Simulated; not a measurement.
Nb: Nb → Be

Base system: Nb in the bcc (W type) structure (space group Im-3m, No. 229; a = 3.310 Å).

Modification: Be takes the place of Nb on all its sites; the structure is relaxed again.

All numbers come from PBE (PAW, spin-orbit coupling left out). k-mesh 26×26×26 (Γ-centred); smearing 0.05 eV (Fermi–Dirac), for the changed cell.

```tsv
quantity	base	changed	shift
volume per atom	18.13 Å³	7.81 Å³	-10.312 Å³
density	8.51 g/cm³	1.92 g/cm³	-6.596 g/cm³
lattice parameter a	3.310 Å	2.500 Å	-0.8094 Å
space group	Im-3m (No. 229)	Im-3m (No. 229)	–
band gap	zero	zero	–
```

Final structure:

```xyz
1
Lattice="-1.2501 1.2501 1.2501 1.2501 -1.2501 1.2501 1.2501 1.2501 -1.2501" Properties=species:S:1:pos:R:3 pbc="T T T"
Be     0.0000     0.0000     0.0000
```

Cost of the whole job for the changed cell (relaxation, final SCF and bands): roughly 30 core-seconds.

No phonon test of stability was made. For Be in this form, whether it has been made was not checked. All final runs are without spin polarisation. This is not the structure that Be has at room temperature and ambient pressure.
